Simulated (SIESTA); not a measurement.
Input and output of a relaxation of cell and atoms for MnAs (P6_3/mmc, 4 atoms in the cell) (SIESTA).

Computed with GGA PBE, numerical atomic orbitals DZP, PseudoDojo PBE standard norm-conserving potentials (rewritten from UPF to PSML) (SIESTA).

```xyz
4
Lattice="3.7074 0.0000 0.0000 -1.8537 3.2107 0.0000 0.0000 0.0000 5.6551" Properties=species:S:1:pos:R:3 pbc="T T T"
Mn     0.0000     0.0000     0.0000
Mn     0.0000     0.0000     2.8275
As     1.8537     1.0702     4.2413
As     0.0000     2.1405     1.4138
```
Moments meant for the start (each program seeds them in its own way; μB, in the order of the atoms Mn Mn As As): 4.0 4.0 0.0 0.0.

Reference input (self-consistent single point, DFT, GGA PBE, numerical atomic orbitals DZP, PseudoDojo PBE standard norm-conserving potentials (rewritten from UPF to PSML)): XC.functional = GGA; XC.authors = PBE; potentials = PseudoDojo PBE standard; PAO.BasisSize = DZP; PAO.EnergyShift = 0.01 Ry; MeshCutoff = 350 Ry; kgrid.MonkhorstPack = 7 7 4; OccupationFunction = FD; ElectronicTemperature = 0.1 eV; Spin = polarized; DM.InitSpin = [1 +4.00, 2 +4.00, 3 +0.00, 4 +0.00]; MaxSCFIterations = 150. This run's input differs from it in these lines:

```diff
@@ -50,2 +50,7 @@
 Diag.ParallelOverK           true
+MD.TypeOfRun                 FIRE
+MD.Steps                     40
+MD.MaxForceTol               0.02 eV/Ang
+MD.VariableCell              true
+MD.MaxStressTol              0.05 GPa
 WriteForces                  true
```

Log, with long lists cut:

```
        iscf     Eharris(eV)        E_KS(eV)     FreeEng(eV)     dDmax    Ef(eV) dHmax(eV)
   scf:    1   -11647.714097   -11681.021136   -11681.105085  0.889350 -1.575175 18.887479
     spin moment: {S} , |S| = {        0.0        0.0    6.72905 }     6.72905
   scf:    2   -11701.002902   -11692.488137   -11692.563073  0.116497 -2.395571 10.041610
     spin moment: {S} , |S| = {        0.0        0.0    6.79639 }     6.79639
   scf:    3   -11696.821161   -11696.625095   -11696.695145  0.110539 -3.261441  2.083315
     spin moment: {S} , |S| = {        0.0        0.0    6.55562 }     6.55562
   [... lines left out ...]
     spin moment: {S} , |S| = {        0.0        0.0    6.44578 }     6.44578
   scf:   12   -11696.755915   -11696.755928   -11696.828766  0.000068 -3.346299  0.001862
     spin moment: {S} , |S| = {        0.0        0.0    6.44526 }     6.44526
   scf:   13   -11696.755914   -11696.755921   -11696.828766  0.000028 -3.346412  0.001458
     spin moment: {S} , |S| = {        0.0        0.0    6.44501 }     6.44501
   scf:   14   -11696.755909   -11696.755915   -11696.828767  0.000027 -3.346484  0.000963
     spin moment: {S} , |S| = {        0.0        0.0    6.44480 }     6.44480
SCF Convergence by DM+H criterion
max |DM_out - DM_in|         :     0.0000273265
max |H_out - H_in|      (eV) :     0.0009630641
SCF cycle converged after 14 iterations

Using DM_out to compute the final energy and forces

siesta: E_KS(eV) =           -11696.7559

siesta: E_KS - E_eggbox =    -11696.7559

siesta: Atomic forces (eV/Ang):
     1   -0.000000    0.000000   -0.000000
     2    0.000000    0.000000    0.000000
     3    0.000246   -0.000142   -0.000000
     4   -0.000246    0.000142    0.000000
   Tot   -0.000000   -0.000000    0.000000
   Max    0.000246
   Res    0.000116    sqrt( Sum f_i^2 / 3N )
   Max    0.000246    constrained

Stress tensor Voigt[x,y,z,yz,xz,xy] (kbar):        8.83        9.36       13.13       -0.00       -0.00        0.46
(Free)E + p*V (eV/cell)   -11697.2675
   [... lines left out ...]
siesta: Pressure (static):        -10.44178662  kBar
siesta: Pressure (total):        -10.44178662  kBar
No target stress found, assuming hydrostatic MD.TargetPressure.
Target stress (kBar)
outcell: Cell volume (Ang**3)        :     66.1823
        iscf     Eharris(eV)        E_KS(eV)     FreeEng(eV)     dDmax    Ef(eV) dHmax(eV)
siesta: Pressure (static):         -0.03495291  kBar
siesta: Pressure (total):         -0.03495291  kBar
outcell: Cell volume (Ang**3)        :     66.1823
siesta: FreeEng =    -11696.833052
   [... lines left out ...]

              0.059   0.061

mulliken: Qtot =       26.829

Mulliken Atomic Populations:
Atom #   charge [q] valence [e]      Sz [e]  Species
     1     0.671604   14.328396    3.464564  Mn
     2     0.671610   14.328390    3.464560  Mn
     3    -0.671607   15.671607   -0.293414  As
     4    -0.671607   15.671607   -0.293414  As
 Total     0.000000                6.342297
```

The run converged. 

Summary of the result:
- Free energy E − TS: -11696.8331 eV
- Fermi level (on the code's own zero): -3.35 eV
- Pressure: 0.00 GPa
- Size of the cell's spin moment: 6.34 μB
- Site moments (μB, in the program's spheres or projections): Mn 3.46, Mn 3.46, As -0.29, As -0.29
- Final cell: a = 3.697 Å, b = 3.697 Å, c = 5.595 Å, α = 90.00°, β = 90.00°, γ = 120.08°
- Final volume per atom: 16.55 Å³
- Relaxation steps: 32

The starting cell comes from a database of computed structures (which also holds hypothetical and non-ambient phases and stackings), without a prior relaxation at this level. Its lattice was rescaled by a random factor within 2.5 % of one. The magnetic order is the one reached from the typed start; others were not searched systematically. Values carry the incompleteness of an atom-centred basis.

Cost on one core of a shared machine: roughly 10 min.
